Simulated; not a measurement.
Base system: Rh in the fcc (Cu type) structure (space group Fm-3m, No. 225; a = 3.800 Å).

Structures relaxed with the program, r2SCAN, PAW, cutoff 500 eV, without spin-orbit coupling.

Base:

Simulated powder pattern, Co Kα, λ = 1.79026 Å (kinematic, ideal powder, no thermal factors, no anomalous dispersion; the 14 strongest lines at most, above 2 %, up to 2θ = 90°):

```csv
2θ (°),I/Imax (%),hkl
48.16,100,(111)
56.21,47,(200)
83.56,31,(220)
```

After one change:

Simulated powder pattern, Co Kα, λ = 1.79026 Å (kinematic, ideal powder, no thermal factors, no anomalous dispersion; the 14 strongest lines at most, above 2 %, up to 2θ = 90°):

```csv
2θ (°),I/Imax (%)
48.04,100
56.07,47
83.31,31
```

### Question
What was done to the base?
A. pressure 15 GPa
B. pressure 22.5 GPa
C. pressure 30 GPa
D. pressure −2 GPa

### Answer
D, pressure −2 GPa. Its volume per atom is 13.82 Å³ against 13.72 Å³, and its space group is Fm-3m (No. 225).

Load acts through the strain it causes; cell and atoms are relaxed under it. Stability against distortions was not tested. Competing high-pressure phases were not computed. The final runs are not spin-polarised.
